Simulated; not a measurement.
The parent structure is CaO in the rock salt structure (space group Fm-3m, No. 225).

```
CaO
1.0
    0.00000     2.41540     2.41540
    2.41540     0.00000     2.41540
    2.41540     2.41540     0.00000
Ca O
1 1
Direct
  0.00000   0.00000   0.00000
  0.50000   0.50000   0.50000
```

Cartesian axes are those of the cell as printed.

The values are results of PBE (PAW, without spin-orbit coupling), not measurements.

For the base:

| Item | Value |
|---|---|
| Valley order | X along ⟨100⟩ 3.66 eV; Γ 4.61 eV |
| Smallest direct gap | 4.03 eV |
| Valence-band top at Γ | 0.00, 0.00, 0.00 eV |

Now apply this change: biaxial strain −2.08 %, plane normal [111], relaxed out of plane (Cartesian); in-plane vectors clamped, the third vector and the atoms free.

Task: What does the calculation give for the valley order after the change?

Result: The valley order (the lowest conduction-band minima on the path, energy above the VBM, named in the base's zone) changes from X along ⟨100⟩ 3.66 eV; Γ 4.61 eV to X along [010] 3.60 eV; Γ 4.80 eV.

Task: What does the calculation give for the smallest direct gap after the change?

Result: The smallest direct gap falls by 0.07 eV (4.03 eV → 3.96 eV).

Task: Estimate the effect on the valence-band top at Γ.

Result: The valence-band top at Γ (three highest levels, from the VBM) changes from 0.00, 0.00, 0.00 eV to 0.00, 0.00, -0.11 eV.

Semilocal Kohn–Sham gaps tend to fall short of experiment. Stability against distortions was not tested.
